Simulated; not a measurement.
**Defect calculation: O vacancy + 1 H in an ordered model of crystalline InGaZnO4 (ordered Ga and Zn layers)**

Computed with PBE, PAW (plane waves to 420 eV). A supercell of 189 sites (3×3×1 repeats of a cell of 21 atoms) was used; the energies come from a 2×2×1 Γ-centred sampling of its zone. Sites at the start: the O(2) site; 1 H on the vacancy's neighbours. Charged cells carry a point-charge image correction with potential alignment at far atoms. Dielectric constants: PBE linear response of the host. Host gap at this level: 1.11 eV. Finite-size and sampling errors can reach tenths of an eV here. Levels are measured in PBE's own, too narrow, gap. Spin–orbit coupling is left out, which matters little for band edges of O 2p and metal s states. Each state is the lowest found from its start.

The name describes the start; the neighbours show where the atoms ended.

Charges with a result: +1, 0, −1. Others weren't obtained, and one of them could lie lower, also by skipping a charge.

```
charge         moment (μB)  point group  largest move off a lattice site (Å)  neighbours of the last H atom of the defect at the end (Å)  image correction with alignment (eV)
------  ------------------  -----------  -----------------------------------  ----------------------------------------------------------  ------------------------------------
+1      not spin-polarised          C3v                                 0.10                          Zn 1.86, In 2.40, In 2.41, In 2.41                                  0.04
0*                quenched          C3v                                 0.10                          Zn 1.84, In 2.41, In 2.41, In 2.41                                     –
−1*     not spin-polarised          C3v                                 0.09                          Zn 1.80, In 2.40, In 2.41, In 2.41                                     –
```

* At this level the carrier isn't localised at the defect: at charge 0 electrons occupy the conduction band; at charge −1 electrons occupy the conduction band. Such a state is shallow or no state of the defect, and this cell gives it no level.

Point groups are those of the whole cell at tolerances of 0.03 and 0.1 Å ("near" where only the looser one holds); none is given for unsettled states.

Starting moments that weren't kept: charge 0 began with 1 μB and ended with 0.0.

Flagged in the runs: a doubtful potential alignment, a host whose relaxation on this sampling wasn't shown to rest.
